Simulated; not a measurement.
Start of a relaxation of (AlN)9/(GaN)1 wurtzite (0001) superlattice on GaN:

```xyz
20
Lattice="3.2181 0.0000 0.0000 -1.6091 2.7870 0.0000 0.0000 0.0000 24.7728" Properties=species:S:1:pos:R:3 pbc="T T T"
Al     0.0000     1.8580     0.0000
N      0.0000     1.8580     1.8508
Al     1.6091     0.9290     2.4612
N      1.6091     0.9290     4.3121
Al     0.0000     1.8580     4.9224
N      0.0000     1.8580     6.7733
Al     1.6091     0.9290     7.3837
N      1.6091     0.9290     9.2345
Al     0.0000     1.8580     9.8449
N      0.0000     1.8580    11.6957
Al     1.6091     0.9290    12.3061
N      1.6091     0.9290    14.1569
Al     0.0000     1.8580    14.7673
N      0.0000     1.8580    16.6181
Al     1.6091     0.9290    17.2285
N      1.6091     0.9290    19.0794
Al     0.0000     1.8580    19.6898
N      0.0000     1.8580    21.5406
Ga     1.6091     0.9290    22.1908
N      1.6091     0.9290    24.1624
```

The numbers are results of PBE (plane waves to 420 eV, PAW), not measurements. Spin–orbit coupling is left out. Its k-point mesh 9×9×1, Fermi–Dirac width 0.01 eV.

Held fixed: cell quantities a, b, angles; free forces relaxed under 0.02 eV/Å.

### Question
What does it relax into, and how much energy is released?

### Answer
The energy falls by 0.258 eV, and the end has space group P3m1, which the start had and the run cannot lower.

```xyz
20
Lattice="3.2181 0.0000 0.0000 -1.6091 2.7870 0.0000 0.0000 0.0000 24.8493" Properties=species:S:1:pos:R:3 pbc="T T T"
Al     0.0000     1.8580    -0.0358
N      0.0000     1.8580     1.8837
Al     1.6091     0.9290     2.4346
N      1.6091     0.9290     4.3526
Al     0.0000     1.8580     4.9037
N      0.0000     1.8580     6.8216
Al     1.6091     0.9290     7.3730
N      1.6091     0.9290     9.2909
Al     0.0000     1.8580     9.8422
N      0.0000     1.8580    11.7600
Al     1.6091     0.9290    12.3113
N      1.6091     0.9290    14.2293
Al     0.0000     1.8580    14.7806
N      0.0000     1.8580    16.6985
Al     1.6091     0.9290    17.2497
N      1.6091     0.9290    19.1677
Al     0.0000     1.8580    19.7163
N      0.0000     1.8580    21.6385
Ga     1.6091     0.9290    22.2713
N      1.6091     0.9290    24.2707
```
